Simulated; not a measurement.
rock salt MgO, (110) cell, on its own PBE lattice.

```xyz
4
Lattice="3.0078 0.0000 0.0000 0.0000 4.2536 0.0000 0.0000 0.0000 3.0078" Properties=species:S:1:pos:R:3 pbc="T T T"
Mg     0.0000     0.0000     0.0000
O      0.0000     2.1268     0.0000
Mg     1.5039     2.1268     1.5039
O      1.5039     0.0000     1.5039
```

Values marked by level come from PBE (plane waves to 420 eV, PAW); r2SCAN (plane waves to 500 eV, PAW); PBE with spin-orbit coupling (plane waves to 420 eV, PAW); HSE06 (plane waves to 420 eV, PAW); HSE06 with spin-orbit coupling (plane waves to 420 eV, PAW). Geometries and values that name no level are of the first. Values not marked SOC have no spin–orbit coupling; PBE gaps are too small against experiment. Its k-point mesh 10×7×10, Fermi–Dirac width 0.01 eV. HSE06 ran on meshes of its own (7×5×7, 6×4×6); its edges and gaps are taken over the mesh and over extra points off it, mostly where PBE has its edges.

All levels ran on one geometry.

```tsv
level	mesh	gap (eV)	valence edge over the mean potential (eV)	conduction edge (eV)
PBE	10×7×10	4.46	4.88	9.34
r2SCAN	10×7×10	5.34	4.47	9.80
HSE06	7×5×7	(withheld)	(withheld)	(withheld)
PBE+SOC	10×7×10	4.45	4.89	9.34
HSE06+SOC	6×4×6	(withheld)	(withheld)	(withheld)
```

**Question.** What belongs in the gaps?

**Answer.** 
- HSE06, gap (eV): 6.17
- HSE06, valence edge over the mean potential (eV): 3.64
- HSE06, conduction edge (eV): 9.81
- HSE06+SOC, gap (eV): 6.16
- HSE06+SOC, valence edge over the mean potential (eV): 3.65
- HSE06+SOC, conduction edge (eV): 9.81
